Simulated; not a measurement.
Base system: Sn in the diamond structure (space group Fd-3m, No. 227; a = 6.5409 Å; relaxed with 0.1 eV smearing). Axes: x, y, z lie along the cube axes.

Level of theory: PBEsol, PAW, 420 eV (spin-orbit coupling left out).

Base values:

* **Shortest interatomic distance**: 2.832 Å
* **Pressure**: 0.0 GPa

Modification: uniaxial strain ε_yy = +4.73 %, all other strain components held at zero, atoms relaxed at fixed cell.

**Question.** What does the calculation give for the shortest interatomic distance after the change?

**Answer.** The shortest interatomic distance goes up by 0.0453 Å, from 2.832 Å to 2.878 Å.

**Question.** Predict the new energy relative to the base.

**Answer.** The energy grows by 14 meV/atom.

**Question.** Estimate the effect on the pressure.

**Answer.** The pressure (mean of the normal stresses, compression positive) goes from zero to -1.7 GPa.

Stability against distortions was not tested.
